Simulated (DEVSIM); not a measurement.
Device: Schottky contact on p-type In0.49Ga0.51P, at 300 K.

Layer 1 from the left is In0.49Ga0.51P, thickness (μm) 3.80, Na (cm⁻³) 5.9e15, τn (s) 4.8e-9, τp (s) 4.8e-9. Layer 2 from the left is In0.49Ga0.51P, thickness (μm) 30.0, Na (cm⁻³) 1.4e18, τn (s) 4.8e-9, τp (s) 4.8e-9.

Left contact: Schottky, work function 4.8 eV, emission velocity 2.8e6 cm/s. Right contact: ohmic. Voltage is applied to the left contact. Recombination: SRH at mid-gap, radiative, Auger. Mobility is constant in doping.

This is a model device: material constants are rounded textbook-type values typed into the input, and sizes, dopings and lifetimes were drawn at random. Values at 300 K.

In0.49Ga0.51P: gap (eV) 1.89, affinity (eV) 4, permittivity 11.8, Nc (cm⁻³) 9e17, Nv (cm⁻³) 1.3e19, μn (cm²/Vs) 1500, μp (cm²/Vs) 80, B (cm³/s) 1e-10, Cn (cm⁶/s) 3e-30, Cp (cm⁶/s) 3e-30.

DEVSIM, 1D drift-diffusion, Boltzmann statistics, complete ionisation; no tunnelling, impact ionisation, image-force lowering or self-heating. Metal contacts follow the ideal Schottky-Mott rule: no Fermi-level pinning, no interface dipoles.

### Question
What does the simulation give for the dark forward voltage at 100 A/cm², the dark forward voltage at 1 A/cm², the potential step across the device at zero bias?

### Answer
dark forward voltage at 100 A/cm² 1.360 V; dark forward voltage at 1 A/cm² 0.726 V; potential step across the device at zero bias 1.032 V.
